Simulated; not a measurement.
## H2O on the 1x1 (110) surface of 3C silicon carbide (cut with top plane C + Si), one in a 2x2 cell, started at the site 'top C'

Host crystal: 3C silicon carbide, with a band gap (PBE, scalar-relativistic without spin-orbit coupling).

Method: PBE (plane waves to 420 eV, PAW).

Set-up: 51 atoms, 7.7 Å thick at the start under the adsorbate (thin: gaps and levels are the slab's own); mesh 3x3x1; 0.01 eV smearing; dipole correction on; 24 atoms held, the rest relaxed; no symmetry held; no spin, no spin-orbit, no U, no dispersion correction. At the end it is bonded to C + Si. In PBE it is, or lies within 0.03 eV of, the lowest of the starts that converged.

```
Quantity                                                                                                                                          Value
--------------------------------------------------------------------------------------  ---------------------------------------------------------------
energy of the end state, in which the adsorbate came apart, against H2O(g)                                                                     -2.81 eV
change of the step from the bottom to the top vacuum level, against the clean slab                                                             -0.71 eV
energy released by relaxation                                                                                                                   5.22 eV
height of the binding atom over the mean of the host atoms within 0.3 Å of the top one                                                          1.477 Å
largest move of a host atom                                                                                                                      0.30 Å
note                                                                                    in the relaxation the adsorbate left its starting site by 2.8 Å
cost                                                                                                                            roughly 60 core-minutes
```

A negative adsorption energy means that the adsorbate is more stable on the surface than in its reference.
